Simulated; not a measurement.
Chalcopyrite LiInTe2, treated with PBEsol (plane waves, PAW).

Settings: plane-wave cutoff 520 eV, 8×8×8 k mesh, Fermi–Dirac smearing 0.01 eV, scalar-relativistic PAW data made under PBE.

On both sides of the equilibrium volume: at 31.743 Å³/atom the pressure is 0.55 GPa and the direct gap at Γ 1.510 eV; at 33.039 Å³/atom they are -0.49 GPa and 1.428 eV. The fitted bulk modulus is 25.8 GPa.

Question: Work out the volume deformation potential of this gap and its pressure coefficient, in two ways.

Answer: a_V = dE_g/d ln V = (1.428 − 1.510)/ln(33.039/31.743) = -2.05 eV. Since dP = −B d ln V, dE_g/dP = −a_V/B = 79 meV/GPa. Straight from the pressures: (1.510 − 1.428)/(0.55 − (-0.49)) = 79 meV/GPa. At this level and over this range the gap at Γ widens under pressure.

Spin–orbit coupling is not included; with these elements it can move the gap by several tenths of an eV or more.

Note: the bulk modulus comes from volumes at which shape and atoms were relaxed.

The program is an electronic-structure code.
